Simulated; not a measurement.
The starting structures come from a database of crystals and need not be the phases stable at ambient conditions.

# Evanescent states of K$_{3}$YV$_{2}$O$_{8}$ (P-3m1, not sure to be the ambient phase, 14 atoms a cell, 17.5 Å³ an atom, -5 GPa at this level) along the normal of (110)

The numbers are results of r2SCAN (plane waves, PAW), not measurements.

No gap correction and no spin-orbit coupling.

Energies count from the valence-band top; κ is the least over a 4×4 mesh across the current.

```json
[
 {"E (eV)": "0.09", "κ (1/Å)": "0.196", "where": "Γ"},
 {"E (eV)": "0.26", "κ (1/Å)": "0.297", "where": "Γ"},
 {"E (eV)": "0.42", "κ (1/Å)": "0.333", "where": "Γ"},
 {"E (eV)": "0.59", "κ (1/Å)": "0.359", "where": "Γ"},
 {"E (eV)": "0.77", "κ (1/Å)": "0.379", "where": "Γ"},
 {"E (eV)": "0.94", "κ (1/Å)": "?", "where": "Γ"},
 {"E (eV)": "1.10", "κ (1/Å)": "?", "where": "Γ"},
 {"E (eV)": "1.27", "κ (1/Å)": "?", "where": "Γ"},
 {"E (eV)": "1.45", "κ (1/Å)": "?", "where": "Γ"},
 {"E (eV)": "1.61", "κ (1/Å)": "?", "where": "Γ"},
 {"E (eV)": "1.78", "κ (1/Å)": "?", "where": "Γ"},
 {"E (eV)": "1.96", "κ (1/Å)": "?", "where": "Γ"},
 {"E (eV)": "2.12", "κ (1/Å)": "?", "where": "Γ"},
 {"E (eV)": "2.29", "κ (1/Å)": "?", "where": "Γ"},
 {"E (eV)": "2.46", "κ (1/Å)": "?", "where": "Γ"},
 {"E (eV)": "2.63", "κ (1/Å)": "?", "where": "Γ"},
 {"E (eV)": "2.81", "κ (1/Å)": "0.356", "where": "Γ"},
 {"E (eV)": "2.98", "κ (1/Å)": "0.330", "where": "Γ"},
 {"E (eV)": "3.15", "κ (1/Å)": "0.294", "where": "Γ"},
 {"E (eV)": "3.31", "κ (1/Å)": "0.242", "where": "Γ"},
 {"E (eV)": "3.48", "κ (1/Å)": "0.154", "where": "Γ"}
]
```

Task: Complete the blanks.

Result: 
- 0.94, κ (1/Å): 0.394
- 1.10, κ (1/Å): 0.405
- 1.27, κ (1/Å): 0.413
- 1.45, κ (1/Å): 0.417
- 1.61, κ (1/Å): 0.420
- 1.78, κ (1/Å): 0.420
- 1.96, κ (1/Å): 0.417
- 2.12, κ (1/Å): 0.411
- 2.29, κ (1/Å): 0.403
- 2.46, κ (1/Å): 0.392
- 2.63, κ (1/Å): 0.376
